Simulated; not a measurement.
InSe, carrier doping

Base system: InSe (space group P6_3/mmc, No. 194; layered, stacked along the Cartesian z axis).

```
CELL_PARAMETERS angstrom
      4.03209     0.00000     0.00000
     -2.01605     3.49190     0.00000
      0.00000     0.00000    16.76410
ATOMIC_POSITIONS crystal
  In 0.33333 0.66667 0.66668
  In 0.66667 0.33333 0.16668
  In 0.66667 0.33333 0.33332
  In 0.33333 0.66667 0.83332
  Se 0.33333 0.66667 0.08992
  Se 0.66667 0.33333 0.58992
  Se 0.66667 0.33333 0.91008
  Se 0.33333 0.66667 0.41008
```

Carriers are added at fixed cell with a uniform background; the Fermi–Dirac width is that of 300 K.

Level of theory: plane-wave PAW DFT at the PBE-D3(BJ) level (unnamed code 420 eV), no SOC.

Notes on the quantities. Fermi level from band edge: Fermi level relative to the doped band's edge (positive inside the band; to 0.05 eV).

```tsv
case	largest internal atomic displacement	Fermi level from band edge	gap character
undoped	–	–	direct at Γ
electrons 2.0×10^21 cm⁻³	0.035 Å	+1.05 eV	direct at Γ
electrons 7.0×10^21 cm⁻³	0.138 Å	+1.25 eV	indirect, k = (0, 0.077, 0) in the run's primitive reciprocal basis → Γ
electrons 1.0×10^22 cm⁻³	0.208 Å	+1.35 eV	indirect, K–Γ (78 % along) → Γ
holes 2.0×10^21 cm⁻³	0.012 Å	+0.70 eV	direct at Γ
holes 7.0×10^21 cm⁻³	0.058 Å	+1.00 eV	direct at Γ
holes 1.0×10^22 cm⁻³	0.119 Å	+1.20 eV	direct at Γ
```

Charged cell with a jellium background: band edges are those of the host's band count, energies are not comparable with the neutral cell, and many-body gap narrowing is missing. Whether these cells are dynamically stable was not tested.
